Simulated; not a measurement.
Base system: BiOF (space group P4/nmm, No. 129; a = 3.7367 Å, c = 6.1627 Å).

The values are results of Kohn–Sham DFT with the PBEsol functional, run with PAW and 420 eV plane waves, scalar-relativistic without spin-orbit coupling, not measurements.

Base values:

Electron mass: 0.89 mₑ along k, 0.41 mₑ across (at Z)
Volume per atom: 14.34 Å³
Gap character: direct at Z

Now apply this change: a negative pressure, −2 GPa.

### Question
Predict the new electron mass.

### Answer
The electron mass goes from 0.89 mₑ along k, 0.41 mₑ across (at Z) to 0.92 mₑ along k, 0.40 mₑ across (at Z).

### Question
Estimate the effect on the mean gap deformation potential ΔEg/Δln V.

### Answer
The mean gap deformation potential ΔEg/Δln V is -2.9 eV.

### Question
What happens to the volume per atom?

### Answer
The volume per atom goes up by 0.30 Å³ to 14.64 Å³.

### Question
What happens to the gap character?

### Answer
The gap character is still direct at Z.

With Bi present, leaving out spin-orbit coupling can change the band edges. Load acts through the strain it causes; cell and atoms are relaxed under it. Masses are band curvatures over ±0.01 Å⁻¹ around the edge. Along k means along the line from Γ to the band edge. No phonon test of stability was made.
